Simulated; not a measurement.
A structure of N4Si3 (spinel nitride start, 56-atom cell) off equilibrium:

```xyz
56
Lattice="0.0000 -7.7849 0.0000 -7.7849 0.0000 0.0000 0.0000 0.0000 -7.7849" Properties=species:S:1:pos:R:3 pbc="T T T"
Si    -6.8117    -2.9193    -2.9193
Si    -2.9193    -6.8117    -2.9193
Si    -2.9193    -2.9193    -6.8117
Si    -6.8117    -6.8117    -6.8117
Si    -6.8117    -0.9731    -0.9731
Si    -2.9193    -4.8655    -0.9731
Si    -2.9193    -0.9731    -4.8655
Si    -6.8117    -4.8655    -4.8655
Si    -4.8655    -0.9731    -2.9193
Si    -0.9731    -4.8655    -2.9193
Si    -0.9731    -0.9731    -6.8117
Si    -4.8655    -4.8655    -6.8117
Si    -4.8655    -2.9193    -0.9731
Si    -0.9731    -6.8117    -0.9731
Si    -0.9731    -2.9193    -4.8655
Si    -4.8655    -6.8117    -4.8655
Si    -3.8924     0.0000     0.0000
Si     0.0000    -3.8924     0.0000
Si     0.0000     0.0000    -3.8924
Si    -3.8924    -3.8924    -3.8924
Si    -1.9462    -5.8386    -5.8386
Si    -5.8386    -1.9462    -5.8386
Si    -5.8386    -5.8386    -1.9462
Si    -1.9462    -1.9462    -1.9462
N     -2.9790    -4.8058    -6.8715
N     -6.8715    -0.9134    -6.8715
N     -6.8715    -4.8058    -2.9790
N     -2.9790    -0.9134    -2.9790
N     -4.9253    -1.0328    -1.0328
N     -1.0328    -4.9253    -1.0328
N     -1.0328    -1.0328    -4.9253
N     -4.9253    -4.9253    -4.9253
N     -0.9134    -6.8715    -6.8715
N     -4.8058    -2.9790    -6.8715
N     -4.8058    -6.8715    -2.9790
N     -0.9134    -2.9790    -2.9790
N     -2.8596    -6.7520    -1.0328
N     -6.7520    -2.8596    -1.0328
N     -6.7520    -6.7520    -4.9253
N     -2.8596    -2.8596    -4.9253
N     -2.9790    -6.8715    -4.8058
N     -6.8715    -2.9790    -4.8058
N     -6.8715    -6.8715    -0.9134
N     -2.9790    -2.9790    -0.9134
N     -4.9253    -6.7520    -6.7520
N     -1.0328    -2.8596    -6.7520
N     -1.0328    -6.7520    -2.8596
N     -4.9253    -2.8596    -2.8596
N     -0.9134    -4.8058    -4.8058
N     -4.8058    -0.9134    -4.8058
N     -4.8058    -4.8058    -0.9134
N     -0.9134    -0.9134    -0.9134
N     -2.8596    -1.0328    -6.7520
N     -6.7520    -4.9253    -6.7520
N     -6.7520    -1.0328    -2.8596
N     -2.8596    -4.9253    -2.8596
```

The numbers are results of PBE (plane waves to 420 eV, PAW), not measurements. No spin–orbit coupling. Its k-point mesh 3×3×3, Fermi–Dirac width 0.01 eV.

Q: What forces act on the atoms (eV/Å, in the order given), and what is the pressure?

A: 
```csv
atom,Fx,Fy,Fz
Si1,0.000,0.000,0.000
Si2,0.000,0.000,0.000
Si3,0.000,0.000,0.000
Si4,0.000,0.000,0.000
Si5,0.000,0.000,0.000
Si6,0.000,0.000,0.000
Si7,0.000,0.000,0.000
Si8,0.000,0.000,0.000
Si9,0.000,0.000,0.000
Si10,0.000,0.000,0.000
Si11,0.000,0.000,0.000
Si12,0.000,0.000,0.000
Si13,0.000,0.000,0.000
Si14,0.000,0.000,0.000
Si15,0.000,0.000,0.000
Si16,0.000,0.000,0.000
Si17,0.000,0.000,0.000
Si18,0.000,0.000,0.000
Si19,0.000,0.000,0.000
Si20,0.000,0.000,0.000
Si21,0.000,0.000,0.000
Si22,0.000,0.000,0.000
Si23,0.000,0.000,0.000
Si24,0.000,0.000,0.000
N25,0.078,-0.078,0.078
N26,0.078,-0.078,0.078
N27,0.078,-0.078,0.078
N28,0.078,-0.078,0.078
N29,0.078,0.078,0.078
N30,0.078,0.078,0.078
N31,0.078,0.078,0.078
N32,0.078,0.078,0.078
N33,-0.078,0.078,0.078
N34,-0.078,0.078,0.078
N35,-0.078,0.078,0.078
N36,-0.078,0.078,0.078
N37,-0.078,-0.078,0.078
N38,-0.078,-0.078,0.078
N39,-0.078,-0.078,0.078
N40,-0.078,-0.078,0.078
N41,0.078,0.078,-0.078
N42,0.078,0.078,-0.078
N43,0.078,0.078,-0.078
N44,0.078,0.078,-0.078
N45,0.078,-0.078,-0.078
N46,0.078,-0.078,-0.078
N47,0.078,-0.078,-0.078
N48,0.078,-0.078,-0.078
N49,-0.078,-0.078,-0.078
N50,-0.078,-0.078,-0.078
N51,-0.078,-0.078,-0.078
N52,-0.078,-0.078,-0.078
N53,-0.078,0.078,-0.078
N54,-0.078,0.078,-0.078
N55,-0.078,0.078,-0.078
N56,-0.078,0.078,-0.078
```

Pressure: 0.62 GPa.
